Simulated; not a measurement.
The reference is BeSe in the zinc blende structure (space group F-43m, No. 216; a = 5.1778 Å). Axes: x, y, z lie along the cube axes.

Level of theory: Kohn–Sham DFT with the PBE functional, run with PAW and 420 eV plane waves, without spin-orbit coupling.

Strains are applied to the cell and any free atomic positions relax.

One change was made to it. Results:

```json
[
 {"quantity": "band gap", "base": "2.67 eV", "after": "2.31 eV"},
 {"quantity": "pressure", "base": "0.0 kbar", "after": "150.8 kbar"}
]
```

### Question
What was done to the base?
(A) isotropic strain −4.88 %
(B) tensor shear ε_yz = +1.03 %
(C) strain tensor (xx, yy, zz, yz, xz, xy) = (−0.44, +0.03, −0.36, −0.31, −0.26, +0.06) %
(D) isotropic strain −1.56 %

### Answer
A, isotropic strain −4.88 %. For comparison, the band gap in the other runs: isotropic strain −1.56 % gives 2.57 eV; strain tensor (xx, yy, zz, yz, xz, xy) = (−0.44, +0.03, −0.36, −0.31, −0.26, +0.06) % gives 2.61 eV; tensor shear ε_yz = +1.03 % gives 2.58 eV.

Stability against distortions was not tested.
